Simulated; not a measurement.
Cell of (CdS)7/(CuBr)7 zinc blende (110) superlattice on Ge (CdS held in this type, which need not be the stable form) (the substrate's cell is 0.3 % off cubic on its mesh, so the two in-plane strains differ), relaxed at this level with a, b, angles of the cell held:

```yaml
crystal:
  lattice:
    - [4.07765, 0.00000, 0.00000]
    - [0.00000, 5.75065, 0.00000]
    - [0.00000, 0.00000, 29.23168]
  atoms:
    - { symbol: Cd, position: [0.00000, 0.01260, 0.00364] }
    - { symbol: S, position: [0.50000, 0.26519, 0.99666] }
    - { symbol: Cd, position: [0.50000, 0.48978, 0.07180] }
    - { symbol: S, position: [0.00000, 0.75367, 0.07350] }
    - { symbol: Cd, position: [0.00000, 0.99281, 0.14714] }
    - { symbol: S, position: [0.50000, 0.25582, 0.14636] }
    - { symbol: Cd, position: [0.50000, 0.49094, 0.22046] }
    - { symbol: S, position: [0.00000, 0.75400, 0.22046] }
    - { symbol: Cd, position: [0.00000, 0.99281, 0.29379] }
    - { symbol: S, position: [0.50000, 0.25582, 0.29457] }
    - { symbol: Cd, position: [0.50000, 0.48978, 0.36913] }
    - { symbol: S, position: [0.00000, 0.75367, 0.36743] }
    - { symbol: Cd, position: [0.00000, 0.01260, 0.43729] }
    - { symbol: S, position: [0.50000, 0.26519, 0.44427] }
    - { symbol: Cu, position: [0.50000, 0.47609, 0.50724] }
    - { symbol: Br, position: [0.00000, 0.73858, 0.51669] }
    - { symbol: Cu, position: [0.00000, 0.00781, 0.58351] }
    - { symbol: Br, position: [0.50000, 0.25216, 0.58232] }
    - { symbol: Cu, position: [0.50000, 0.50361, 0.65114] }
    - { symbol: Br, position: [0.00000, 0.75071, 0.65191] }
    - { symbol: Cu, position: [0.00000, 0.00560, 0.72046] }
    - { symbol: Br, position: [0.50000, 0.25175, 0.72046] }
    - { symbol: Cu, position: [0.50000, 0.50361, 0.78978] }
    - { symbol: Br, position: [0.00000, 0.75071, 0.78902] }
    - { symbol: Cu, position: [0.00000, 0.00781, 0.85742] }
    - { symbol: Br, position: [0.50000, 0.25216, 0.85861] }
    - { symbol: Cu, position: [0.50000, 0.47609, 0.93369] }
    - { symbol: Br, position: [0.00000, 0.73858, 0.92424] }
```

Level of theory: PBE (plane waves to 420 eV, PAW). Spin–orbit coupling is left out. Its k-point mesh 6×4×1, Fermi–Dirac width 0.01 eV.

### Question
Give the plane-averaged electrostatic potential energy of an electron along the normal (the smooth PAW potential), about its mean over the cell.

### Answer
```
z (Å) | V (eV)
    0.000 | ######### -2.30
    0.438 | ############### -0.49
    1.023 | ############################ 3.48
    1.462 | ##################### 1.36
    1.900 | ########## -2.07
    2.485 | ############ -1.27
    2.923 | ######################### 2.84
    3.508 | ######################### 2.71
    3.946 | ############ -1.32
    4.385 | ######### -2.32
    4.969 | ###################### 1.73
    5.408 | ############################# 3.97
    5.846 | ################### 0.86
    6.431 | ######### -2.42
    6.869 | ############## -0.77
    7.454 | ############################# 3.92
    7.893 | ####################### 1.99
    8.331 | ########### -1.75
    8.916 | ############ -1.48
    9.354 | ######################## 2.47
    9.793 | ############################# 3.92
   10.377 | ############# -1.08
   10.816 | ######### -2.47
   11.400 | #################### 1.10
   11.839 | ############################ 3.51
   12.277 | #################### 1.10
   12.862 | ######### -2.31
   13.300 | ############## -0.75
   13.739 | ########################### 3.35
   14.324 | ###################### 1.62
   14.762 | #### -3.94
   15.347 | ######## -2.68
   15.785 | ########################## 3.05
   16.224 | ############################ 3.53
   16.808 | ### -4.26
   17.247 | ## -4.41
   17.685 | ##################### 1.50
   18.270 | ########################### 3.16
   18.708 | ###### -3.15
   19.293 | ### -4.14
   19.731 | ####################### 2.01
   20.170 | ############################# 4.02
   20.754 | ##### -3.53
   21.193 | # -4.91
   21.631 | ################# 0.28
   22.216 | ############################# 3.84
   22.655 | ########## -2.09
   23.239 | # -4.73
   23.678 | ################### 0.80
   24.116 | ############################## 4.25
   24.701 | ######## -2.58
   25.139 |  -5.16
   25.578 | ############# -0.94
   26.162 | ############################## 4.19
   26.601 | ############### -0.35
   27.185 | # -4.84
   27.624 | ############## -0.81
   28.062 | ############################# 3.91
   28.647 | ################### 0.74
   29.086 | ########## -2.05
```
